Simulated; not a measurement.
Surface energy of the (0001) surface of hexagonal (lonsdaleite) Ge in its 1x1 cell, outermost plane spacing 0.84 Å in the ideal cut, worked from total energies, which count from the potentials' own zero.

These are LDA, at the PBE geometry (plane waves to 420 eV, PAW) values and carry that method's errors.

Slab: 8 atoms, 10.9 Å thick at the start; k 7x7x1, smearing 0.025 eV, dipole-corrected; single point; on the structure that PBE left under its start's symmetry; no spin (no spin-polarised run to compare, though such a face may carry moments), no spin-orbit, no U. The slab shows no gap over 0.04 eV on its mesh.

```csv
quantity,value
"slab, Ge8",-33723.1856 eV
"bulk cell, Ge4, on the slab's in-plane mesh",-16862.6963 eV
area of one face,14.278 Å²
```

Problem. What surface energy follows, as the mean over the slab's two faces?

Solution. the slab holds N = 2 bulk cells, so E(slab) − N·E(bulk) = 2.207 eV. Divided by 2A = 28.56 Å² this is 77.3 meV/Å², and with 1 eV/Å² = 16.02 J/m², γ = 1.24 J/m².
